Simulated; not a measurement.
## GaN under load (space group F-43m): band-edge transport data

Consider the following.

```
GaN
1.0
    0.00000     2.25719     2.25719
    2.25719     0.00000     2.25719
    2.25719     2.25719     0.00000
Ga N
1 1
Direct
  0.00000   0.00000   0.00000
  0.75000   0.75000   0.75000
```

All values below come from PBEsol, rigid bands (plane waves, PAW, scalar-relativistic). Condition of this run: hydrostatic pressure -2 GPa (the target of the relaxation). Cell: cell and atoms relaxed with PBEsol, then loaded as said.

The band gap comes out as 1.63 eV and the electron conductivity mass (300 K, dilute) comes out as 0.162 mₑ. The hole conductivity mass (300 K, dilute) is 0.94 mₑ. The effective density of states N_c (300 K) comes out as 1.5e18 cm⁻³ and the effective density of states N_v (300 K) is 1.3e20 cm⁻³. The density-of-states mass, electrons is 0.154 mₑ, the density-of-states mass, holes comes out as 2.9 mₑ and the Seebeck coefficient, n-type 1e19 cm⁻³, 300 K is -96 μV/K. The best n-type power factor at 300 K for τ = 10 fs (best axis; densities from 1e16 to 1e21 cm⁻³ tried, whether or not they can be reached) comes out as 1.50 μW/(cm·K²) at 3e18 cm⁻³ and the Seebeck coefficient, p-type 1e19 cm⁻³, 300 K is 434 μV/K. The best p-type power factor at 300 K for τ = 10 fs (best axis; densities from 1e16 to 1e21 cm⁻³ tried, whether or not they can be reached) is 22 μW/(cm·K²) at 3e20 cm⁻³.

Rigid bands; masses and Seebeck coefficients take one relaxation time τ for all states and one kind of carrier; polarons and phonon drag are left out. Spin-orbit coupling is left out; where it splits the top of the valence band, N_v and the p-type Seebeck coefficient come out somewhat high without it.

GaN under load (space group F-43m) is not the form stable at room temperature and pressure; it is a metastable, high-pressure, high- or low-temperature or hypothetical form.
